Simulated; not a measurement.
For ZnS (P3m1, No. 156, 32 atoms in the cell; start mp-556950; a measured phase of this formula has another space group), PBEsol (plane waves, PAW) gives:

```
Property                   Result
-------------------  ------------
lattice constant a        3.786 Å
lattice parameter c      49.524 Å
cohesive energy      3.30 eV/atom
band gap                  2.10 eV
```

What does r²SCAN (plane waves, PAW) give for the same quantities?


- lattice constant a: 3.809 Å (rises by 0.6 %)
- lattice parameter c: 49.828 Å (increases by 0.6 %)
- cohesive energy: 3.19 eV/atom (drops by 0.11 eV/atom)
- band gap: 2.72 eV (goes up by 0.62 eV)

Changes are worked out from the printed values.

Unless a cell is named, each level is at its own relaxed cell.

Density-functional gaps are differences of (generalised) Kohn–Sham levels.

Caveats: the relaxation could not lower the start's symmetry, so the cell can be a saddle point above a distorted one (PBEsol, r²SCAN). The program's density-functional and Hartree–Fock values are scalar-relativistic unless marked +SOC, with PAW data made under PBE.

A start named mp-… is a Materials Project structure, which need not be a measured phase.
